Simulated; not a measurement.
We look at the formation energy of MgO (I4/mmm) from the elements. Reaction: Mg (hcp) + 1/2 O2 (gas) → MgO (I4/mmm). Negative: the products are lower in energy. The value is per atom of the solid.

MgO (I4/mmm), 4 atoms in the cell, strained: lattice held at the given values; this is a structure built by hand that this text hasn't matched to a measured one, k-point mesh 11×11×7 on the run's own vectors.
```
CELL_PARAMETERS angstrom
      2.73297     0.00000     0.00000
      0.00000     2.73297     0.00000
      0.00000     0.00000     4.44449
ATOMIC_POSITIONS crystal
  Mg 0.00000 0.00000 0.00000
  O  0.50000 0.50000 0.00000
  O  0.00000 0.00000 0.50000
  Mg 0.50000 0.50000 0.50000
```

Mg (hcp, P6₃/mmc), 2 atoms in the cell, k-point mesh 24×24×12 on the run's own vectors. Conventional cell: a = b = 3.195 Å, c = 5.196 Å, α = β = 90.00°, γ = 120.00°.

An isolated O2 molecule (triplet) in a box of 11 × 11 × 13 Å.

Computed with an electronic-structure code (plane waves, PAW), its PAW set soft_1, cutoff 420 eV. The structures are at rest with PBE, within the held lattices; other levels are single points on them. HSE06 runs on coarser k-point meshes, mended by the PBE difference between the two meshes. Some cells are metallic or hold partly filled levels, where a hybrid on a coarse mesh is less sure. Neutral cells; Fermi-Dirac smearing of at most 0.10 eV in the solids, energies taken to zero width. The lattices are those relaxed with PBE or held as stated, so at other levels the solids can be strained, which adds to the spread. A dispersion term (D3(BJ), or D4 for r2SCAN) was computed beside these levels and is taken off wherever the name lacks it. Space groups of crystals are read within 0.01 Å. Nuclei at rest; no vibrational terms.

Task: Predict the value from PBE.

Result: -2.45 eV/atom, for Mg (hcp) + 1/2 O2 (gas) → MgO (I4/mmm).

Task: What do the other levels give, and how wide is the spread?

Result: 
```
Functional  value (eV/atom)  less PBE
----------  ---------------  --------
HSE06                 -2.63     -0.18
```

The levels shown span 0.18 eV/atom, from HSE06 (-2.63) to PBE (-2.45).

The program is an electronic-structure code.
